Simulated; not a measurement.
A working input for a (101) slab of MnSi (cut from a parent of space group no. 198; 16 atoms in the cell) (DFT, LDA (PW92), plane waves, PAW files made with PBE):

Input:
```yaml
# MnSi
crystal:
  lattice:
    - [4.390529, 0.000000, 0.000000]
    - [0.000000, 6.209146, 0.000000]
    - [0.000000, 0.000000, 21.621600]
  atoms:
    - { symbol: Mn, position_ang: [0.599132, 6.130979, 7.999992], spin: 4.0 }
    - { symbol: Mn, position_ang: [3.791397, 2.179106, 8.865397], spin: 4.0 }
    - { symbol: Mn, position_ang: [1.596133, 5.425993, 10.450800], spin: 4.0 }
    - { symbol: Mn, position_ang: [2.794396, 4.578693, 8.145311], spin: 4.0 }
    - { symbol: Mn, position_ang: [0.599132, 3.026406, 11.170800], spin: 4.0 }
    - { symbol: Mn, position_ang: [3.791397, 5.283679, 12.036204], spin: 4.0 }
    - { symbol: Mn, position_ang: [1.596133, 2.321420, 13.621608], spin: 4.0 }
    - { symbol: Mn, position_ang: [2.794396, 1.474120, 11.316205], spin: 4.0 }
    - { symbol: Si, position_ang: [3.713422, 6.130979, 9.843406] }
    - { symbol: Si, position_ang: [0.677107, 3.983981, 8.865397] }
    - { symbol: Si, position_ang: [2.872372, 3.621118, 10.450800] }
    - { symbol: Si, position_ang: [1.518157, 1.474120, 9.472791] }
    - { symbol: Si, position_ang: [3.713422, 3.026406, 13.014192] }
    - { symbol: Si, position_ang: [0.677107, 0.879408, 12.036204] }
    - { symbol: Si, position_ang: [2.872372, 0.516545, 13.621608] }
    - { symbol: Si, position_ang: [1.518157, 4.578693, 12.643598] }
kpoints:
  mp_grid:
    grid: [4, 3, 1]
hamiltonian:
  xc: lda
  pseudopotentials:
    paw: { folder: ./paw }
    kind: paw
magnetization:
  spin_polarized: true
scf:
  occupations:
    method: cold
    width: 0.1 eV
output:
  forces: true
  eigenvalues: true
  stress: true
```

The run converged in 56 iterations: free energy E − TS (on the zero of these files) -35596.4061 eV; Fermi level (on the code's own zero) 1.97 eV; pressure averaged over the cell with its vacuum -0.80 GPa; largest force (vector length) 1.278 eV/Å; size of the cell's spin moment 12.04 μB. Each of these slips is then made, one at a time:

(1)
```diff
-    width: 0.1 eV
+    width: 1.0 eV
```

(2)
fractional and Cartesian coordinates mixed up: the same Cartesian numbers are typed under `position`, and so read as fractional

(3)
```diff
-    - [0.000000, 0.000000, 21.621600]
+    - [4.390529, 6.209146, 0.000000]
```

Task: How does each altered input end?

Result: 
(1) A smearing width that is far too large. The run converged, with 69 iterations in all over 2 SCF loops without an error; against the sound input the free energy goes up by 11.4 meV/atom, the largest force hardly changes (1.278 to 1.274 eV/Å) and the size of the net moment goes from 0.75 to 0.15 μB/atom. At least one Mn moment has turned against the others, so this run ended in another magnetic order, and the changes are not those of the smearing alone.

(2) Fractional and Cartesian coordinates mixed up. The run converged, with 108 iterations in all over 2 SCF loops without an error; against the sound input the free energy rises by 55.9 eV/atom, the largest force goes from 1.278 to 1612 eV/Å and the size of the net moment goes from 0.75 to 0.37 μB/atom.

(3) Linearly dependent lattice vectors. The program stopped before any SCF iteration, with the message: Error: invalid value for `crystal.lattice`: the lattice is degenerate (Ω = 0 Å³): its volume is under 1e-10 Å³.

The starting cell comes from a database of computed structures (which also holds hypothetical and non-ambient phases and stackings), without a prior relaxation at this level. The slab is cut from that crystal, and its faces are unrelaxed. Its lattice was rescaled in the plane by a random factor within 2.5 % of one. The magnetic order is the one reached from the typed start; others were not searched systematically. The two faces of this cut differ, and no dipole correction was used. In the base run, forces exceed 1 eV/Å. Without a gap this mesh is coarse (it stands for a supercell whose shortest in-plane vector is 18 Å).

Left out of this page: 4 runs of the series with a known weakness of the program.
